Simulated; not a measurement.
A structure of Zr-slab on WS2 (a run towards one local minimum of the spacing) (WS2 trigonal-prismatic (1H); facing atoms over hollows or bridges; layers strained to one cell) off equilibrium:

```yaml
crystal:
  lattice:
    - [3.15936, 0.00000, 0.00000]
    - [-1.57968, 2.73608, 0.00000]
    - [0.00000, 0.00000, 31.72000]
  atoms:
    - { symbol: S, position: [0.66667, 0.33333, 0.28373] }
    - { symbol: W, position: [0.33333, 0.66667, 0.33323] }
    - { symbol: S, position: [0.66667, 0.33333, 0.38272] }
    - { symbol: Zr, position: [0.33333, 0.66667, 0.47415] }
    - { symbol: Zr, position: [0.00000, 0.00000, 0.55485] }
    - { symbol: Zr, position: [0.33333, 0.66667, 0.63556] }
    - { symbol: Zr, position: [0.00000, 0.00000, 0.71627] }
```

These are PBE (plane waves to 420 eV, PAW) values and carry that method's errors. Scalar-relativistic, without spin–orbit coupling. Its k-point mesh 15×15×1, Fermi–Dirac width 0.05 eV. A dipole correction is on.

What forces act on the atoms (eV/Å, in the order given)?


| atom | Fx | Fy | Fz |
|---|---|---|---|
| S1 | 0.000 | 0.000 | -0.371 |
| W2 | 0.000 | 0.000 | -0.234 |
| S3 | 0.000 | 0.000 | 0.876 |
| Zr4 | 0.000 | 0.000 | -0.259 |
| Zr5 | 0.000 | 0.000 | -0.379 |
| Zr6 | 0.000 | 0.000 | 0.527 |
| Zr7 | 0.000 | 0.000 | -0.160 |
